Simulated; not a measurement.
The reference is FeS₂ (space group Pa-3, No. 205; non-magnetic).

```cif
data_Fe4S8
_chemical_formula_sum 'Fe4 S8'
_space_group_name_H-M_alt 'Pa-3'
_space_group_IT_number 205
_space_group_name_Hall '-P 2ac 2ab 3'
_cell_length_a 5.40285
_cell_length_b 5.40285
_cell_length_c 5.40285
_cell_angle_alpha 90.000
_cell_angle_beta 90.000
_cell_angle_gamma 90.000
loop_
_atom_site_label
_atom_site_type_symbol
_atom_site_symmetry_multiplicity
_atom_site_Wyckoff_symbol
_atom_site_fract_x
_atom_site_fract_y
_atom_site_fract_z
_atom_site_occupancy
Fe1 Fe 4 a 0.00000 0.00000 0.00000 1
S1 S 8 c 0.38500 0.38500 0.38500 1
```

Level of theory: plane-wave PAW DFT at the r2SCAN level (unnamed code 500 eV), no spin-orbit coupling.

Base values:

The volume per atom is 13.14 Å³.

One thing is altered: every Fe is replaced by Ru, then cell and atoms are relaxed.

Estimate the effect on the volume per atom.

The volume per atom goes up by 1.744 Å³ (13.14 Å³ → 14.89 Å³).

Whether these cells are dynamically stable was not tested. Seeded moments were not kept for the base. The final runs are not spin-polarised.
